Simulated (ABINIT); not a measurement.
## Input and output of a self-consistent single point for Ni3Hg (Pm-3m, 4 atoms in the cell) (ABINIT)

Computed with PBEsol, norm-conserving pseudopotentials (PseudoDojo nc-sr-04 PBEsol standard) (plane waves; ABINIT 10.0.3).

The input file:

```
# Ni3Hg, PseudoDojo nc-sr-04 PBEsol standard
pp_dirpath "./"
pseudos "Ni.upf, Hg.upf"
acell 3*1.0 Angstrom
rprim
         3.7449100000    0.0000000000    0.0000000000
         0.0000000000    3.7449100000    0.0000000000
         0.0000000000    0.0000000000    3.7449100000
natom 4
ntypat 2
znucl 28 80
typat 1 1 1 2
xcart
         0.0000000000    3.5384271307    3.5384271307
         3.5384271307    0.0000000000    3.5384271307
         3.5384271307    3.5384271307    0.0000000000
         0.0000000000    0.0000000000    0.0000000000
ecut 1333 eV
ixc -116133
nsppol 2
spinat
      0 0 2
      0 0 2
      0 0 2
      0 0 0
occopt 3
tsmear 0.1 eV
nband 51
kptopt 1
ngkpt 9 9 9
nshiftk 1
shiftk 0 0 0
nstep 80
tolvrs 1.0e-11
prtwf 0
prtden 0
prtvol 1
```

Output, abridged:

```
 Symmetries : space group Pm -3 m (#221); Bravais cP (primitive cubic)

 -outvars: echo values of preprocessed input variables --------
            acell      1.8897261329E+00  1.8897261329E+00  1.8897261329E+00 Bohr
             ecut      4.89868508E+01 Hartree
              ixc     -116133
         kptrlatt        9    0    0      0    9    0      0    0    9
          kptrlen      6.36916886E+01
            natom           4
            nband          51
            ngfft          48      48      48
             nkpt          35
           nspden           2
           nsppol           2
            nstep          80
             nsym          48
           ntypat           2
           occopt           3
            rprim      3.7449100000E+00  0.0000000000E+00  0.0000000000E+00
                       0.0000000000E+00  3.7449100000E+00  0.0000000000E+00
                       0.0000000000E+00  0.0000000000E+00  3.7449100000E+00
          spgroup         221
           spinat      0.0000000000E+00  0.0000000000E+00  2.0000000000E+00
                       0.0000000000E+00  0.0000000000E+00  2.0000000000E+00
                       0.0000000000E+00  0.0000000000E+00  2.0000000000E+00
                       0.0000000000E+00  0.0000000000E+00  0.0000000000E+00
           tolvrs      1.00000000E-11
           tsmear      3.67493254E-03 Hartree
            typat      1  1  1  2
             xred     -1.4556738407E-09  4.9999999854E-01  4.9999999854E-01
                       4.9999999854E-01 -1.4556738407E-09  4.9999999854E-01
                       4.9999999854E-01  4.9999999854E-01 -1.4556738407E-09
                      -1.4556738407E-09 -1.4556738407E-09 -1.4556738407E-09
            znucl       28.00000   80.00000

== DATASET  1 ==================================================================

 Real(R)+Recip(G) space primitive vectors, cartesian coordinates (Bohr,Bohr^-1):
 R(1)=  7.0768543  0.0000000  0.0000000  G(1)=  0.1413057  0.0000000  0.0000000
 R(2)=  0.0000000  7.0768543  0.0000000  G(2)=  0.0000000  0.1413057  0.0000000
 R(3)=  0.0000000  0.0000000  7.0768543  G(3)=  0.0000000  0.0000000  0.1413057
 Unit cell volume ucvol=  3.5442207E+02 bohr^3
 Angles (23,13,12)=  9.00000000E+01  9.00000000E+01  9.00000000E+01 degrees

 getcut: wavevector=  0.0000  0.0000  0.0000  ngfft=  48  48  48
         ecut(hartree)=     48.987   => boxcut(ratio)=   2.15276

12 -116133 2 -1 1356                          pspcod,pspxc,lmax,lloc,mmax
     nproj     2     2     2     0

12 -116133 3 -1 1246                          pspcod,pspxc,lmax,lloc,mmax
     nproj     2     2     2     1

   6.60377155E+03                                ecore*ucvol(ha*bohr**3)

_setup2: Arith. and geom. avg. npw (full set) are    5805.433    5805.427
--- !BeginCycle
solver: {iscf: 7, nstep: 80, nline: 4, wfoptalg: 0, }
tolerances: {tolvrs: 1.00E-11, }
...

     iter   Etot(hartree)     deltaE(h) residm    vres2    magn
 ETOT  1  -668.49851435248    -6.68E+02 6.12E-01 4.95E+03 1.830
 ETOT  2  -668.59579210381    -9.73E-02 5.46E-02 9.61E+03 2.109
 ETOT  3  -669.29807197596    -7.02E-01 2.69E-02 1.42E+03 1.092
 ETOT  4  -669.47668171574    -1.79E-01 1.26E-02 7.70E+01 1.370
 ETOT  5  -669.48361428773    -6.93E-03 6.89E-03 3.42E-01 1.322
 ETOT  6  -669.48377715095    -1.63E-04 5.68E-03 1.27E-01 1.254
   [... 6 lines left out ...]
 ETOT 13  -669.48393375720    -2.15E-10 5.47E-04 1.24E-07 1.021
 ETOT 14  -669.48393375720    -6.37E-12 4.98E-04 7.12E-09 1.021
 ETOT 15  -669.48393375722    -1.67E-11 4.96E-04 2.21E-10 1.021
 ETOT 16  -669.48393375722     3.87E-12 3.03E-04 1.70E-11 1.021
 ETOT 17  -669.48393375722    -4.77E-12 4.08E-04 4.35E-12 1.021
 At SCF step   17       vres2   =  4.35E-12 < tolvrs=  1.00E-11 =>converged.

 Cartesian components of stress tensor (hartree/bohr^3)
  sigma(1 1)=  2.55288097E-04  sigma(3 2)=  0.00000000E+00
  sigma(2 2)=  2.55288097E-04  sigma(3 1)=  0.00000000E+00
  sigma(3 3)=  2.55288097E-04  sigma(2 1)=  0.00000000E+00

 Integrated electronic and magnetization densities in atomic spheres:
 Radius=ratsph(iatom), smearing ratsm=  0.0000. Diff(up-dn)=approximate z local magnetic moment.
 Atom    Radius    up_density   dn_density  Total(up+dn)  Diff(up-dn)
    1   2.00000     8.335020     7.972309     16.307329     0.362711
    2   2.00000     8.335020     7.972309     16.307329     0.362711
    3   2.00000     8.335020     7.972309     16.307329     0.362711
    4   2.00000     8.241758     8.239696     16.481453     0.002062
  Sum:             33.246816    32.156622     65.403439     1.090194
 Total magnetization (from the atomic spheres):             1.090194
 Total magnetization (exact up - dn):                       1.021256

 ----iterations are completed or convergence reached----

 reduced coordinates (array xred) for    4 atoms
      -0.000000001456      0.499999998544      0.499999998544
       0.499999998544     -0.000000001456      0.499999998544
       0.499999998544      0.499999998544     -0.000000001456
      -0.000000001456     -0.000000001456     -0.000000001456
 cartesian forces (eV/Angstrom) at end:
    1     -0.00000000000000    -0.00000000000000    -0.00000000000000
    2     -0.00000000000000    -0.00000000000000    -0.00000000000000
    3     -0.00000000000000    -0.00000000000000    -0.00000000000000
    4     -0.00000000000000    -0.00000000000000    -0.00000000000000
 frms,max,avg= 0.0000000E+00 0.0000000E+00   0.000E+00  0.000E+00  0.000E+00 e/A
 length scales=  1.889726132886  1.889726132886  1.889726132886 bohr
              =  1.000000000000  1.000000000000  1.000000000000 angstroms
 Fermi (or HOMO) energy (hartree) =   0.41750   Average Vxc (hartree)=  -0.50287
 Magnetization (Bohr magneton)=  1.02125627E+00
 Total spin up =  3.75106281E+01   Total spin down =  3.64893719E+01
   [... lines left out ...]
   1.00000    1.00000    1.00000    1.00000    1.00000    1.00000    1.00000    1.00000
   1.00000    1.00000    1.00000    1.00000    1.00000    1.00000    1.00000    1.00000
   1.00000    1.00000    1.00000    1.00000    0.98691    0.98691    0.98691    0.87950
   0.87950    0.36506    0.05870    0.05870    0.05870    0.00000    0.00000    0.00000
   0.00000    0.00000    0.00000    0.00000    0.00000    0.00000    0.00000    0.00000
   0.00000    0.00000    0.00000
 prteigrs : prtvol=0 or 1, do not print more k-points.

--- !EnergyTerms
comment             : Components of total free energy in Hartree
kinetic             :  2.84694669782455E+02
hartree             :  1.78601170937823E+02
xc                  : -9.11620072122132E+01
Ewald energy        : -4.43943046427996E+02
psp_core            :  1.86325064123894E+01
local_psp           : -5.42324943111242E+02
non_local_psp       : -7.39757950639913E+01
internal            : -6.69477444682775E+02
'-kT*entropy'       : -6.48907444534465E-03
total_energy        : -6.69483933757220E+02
total_energy_eV     : -1.82175843095705E+04
band_energy         : -6.09206818978890E+01
...

-Cartesian components of stress tensor (GPa)         [Pressure= -7.5108E+00 GPa]
- sigma(1 1)=  7.51083385E+00  sigma(3 2)=  0.00000000E+00
- sigma(2 2)=  7.51083385E+00  sigma(3 1)=  0.00000000E+00
- sigma(3 3)=  7.51083385E+00  sigma(2 1)=  0.00000000E+00

 Calculation completed.
```

The run converged in 17 iterations.

The starting cell comes from a database of computed structures (which also holds hypothetical and non-ambient phases and stackings), without a prior relaxation at this level. The moments fell from the guessed 2 μB to about 0.36 μB per Ni, a weak itinerant ferromagnet; no other magnetic order was tried. With a pressure of about -8 GPa the cell is away from its equilibrium volume at this level.

Cost on one core of a shared machine: roughly 10 min.
